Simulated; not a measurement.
## Response to strain in TiB2

The parent structure is TiB2 (space group P6/mmm, No. 191; a = 3.0322 Å, c = 3.2237 Å; relaxed with 0.1 eV smearing). Axes: x lies along a and z along c of the hexagonal cell.

Strains are applied to the cell and any free atomic positions relax; under stress the whole cell relaxes.

Computed with PBE, no spin-orbit coupling, earlier PAW set.

Candidates:
(a) isotropic strain +3.48 %
(b) uniaxial stress, 0.5 GPa compression along z
(c) tensor shear ε_yz = −0.99 %

Notes on the quantities. energy relative to the base: free energy F.

Problem. Order them by energy relative to the base, lowest first.

Solution. (b) uniaxial stress, 0.5 GPa compression along z (0.0 meV/atom), (c) tensor shear ε_yz = −0.99 % (+2.7 meV/atom), (a) isotropic strain +3.48 % (+67 meV/atom)

Beyond what the load breaks, stability against distortions was not tested. The final runs are not spin-polarised.
